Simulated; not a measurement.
Consider TlBr in the CsCl type structure (space group Pm-3m, No. 221; a = 3.915 Å).

Structures relaxed with PBEsol (plane waves to 420 eV, PAW, no SOC).

Base:

Simulated powder pattern, Co Kα, λ = 1.79026 Å (kinematic, ideal powder, no thermal factors, no anomalous dispersion; the 14 strongest lines at most, above 2 %, up to 2θ = 90°):

| 2θ (°) | I/Imax (%) | hkl |
|---|---|---|
| 26.44 | 21 | (100) |
| 37.74 | 100 | (110) |
| 46.66 | 6.8 | (111) |
| 54.43 | 18 | (200) |
| 61.50 | 9.7 | (210) |
| 68.13 | 38 | (211) |
| 80.60 | 12 | (220) |
| 86.63 | 5.2 | (221) |

After one change:

Simulated powder pattern, Co Kα, λ = 1.79026 Å (kinematic, ideal powder, no thermal factors, no anomalous dispersion; the 14 strongest lines at most, above 2 %, up to 2θ = 90°):

```
2θ (°)  I/Imax (%)
------  ----------
26.85           21
38.33          100
47.42          6.8
55.33           18
62.54          9.6
69.31           38
82.09           12
88.29          5.3
```

Task: Name the change that was made.
A. isotropic strain +0.50 %
B. isotropic strain −1.50 %
C. isotropic strain +2.00 %
D. isotropic strain +2.50 %

Result: B, isotropic strain −1.50 %. Its volume per atom is 28.66 Å³ against 29.99 Å³, and its space group is Pm-3m (No. 221).

Stability against distortions was not tested.

The program is an electronic-structure code.
